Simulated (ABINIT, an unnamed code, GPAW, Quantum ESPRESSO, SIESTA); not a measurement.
# One structure in several programs: Zn (P6_3/mmc, 4 atoms in the cell)

Self-consistent single point.

```xyz
4
Lattice="2.8314 0.0000 0.0000 -1.4157 2.4521 0.0000 0.0000 0.0000 9.1100" Properties=species:S:1:pos:R:3 pbc="T T T"
Zn     0.0000     0.0000     0.0000
Zn     0.0000     0.0000     4.5550
Zn     0.0000     1.6347     2.2775
Zn     1.4157     0.8174     6.8325
```

Shared settings, as the unnamed code writes them: kpoints.mp_grid.grid = 6 6 2; scf.occupations.method = gaussian; scf.occupations.width = 0.02 Ry. Potentials and cutoffs stand in the table.

```csv
code,model,pressure (GPa),cutoff
ABINIT,"PBE, PAW (JTH v2.0 PBE PAW)",-3.01,60 Ry
GPAW,"PBE, GPAW PAW datasets PBE (gpaw-data 1.0.1)",-3.14,800 eV
SIESTA,"GGA PBE, numerical atomic orbitals DZP, PseudoDojo PBE standard norm-conserving potentials (rewritten from UPF to PSML)",-11.75,grid 300 Ry
Quantum ESPRESSO,"PBE, PSlibrary PAW (PBE) pseudopotentials",-5.00,50 Ry
unnamed code,"PBE, default PAW files",-2.97,default
```

The spread over the programs that give each value: pressure within 8.78 GPa.

SIESTA uses small atom-centred bases, whose incompleteness enters pressures, forces and empty levels differently from a plane-wave cutoff. The unnamed code's pressure is given at a fixed set of plane waves, as the other plane-wave codes print theirs; with its correction for the finite basis it is -2.86 GPa. In the pressure, SIESTA (by 8.68) and Quantum ESPRESSO (by 1.93) lie more than 1 GPa from the median of the plane-wave programs. Quantum ESPRESSO ran at the lowest plane-wave cutoff stated in the table, and too short a cutoff makes a pressure at a fixed set of plane waves too negative; without a run at a higher cutoff, its offset can't be put down to the program or its potential.

On the base mesh (13 13 4) the same programs gave: the unnamed code pressure -2.91 GPa; Quantum ESPRESSO pressure -4.96 GPa; ABINIT pressure -2.95 GPa; GPAW pressure -3.01 GPa; SIESTA pressure -11.81 GPa.

The starting cell was generated: these elements placed on a structure prototype, without a prior relaxation; it need not be a known phase or ordering of this composition. Its lattice was rescaled by a random factor within 2.5 % of one.

Left out of this page: Elk and FLEUR (not drawn, or without a comparable value).

Keys are those of the unnamed code.
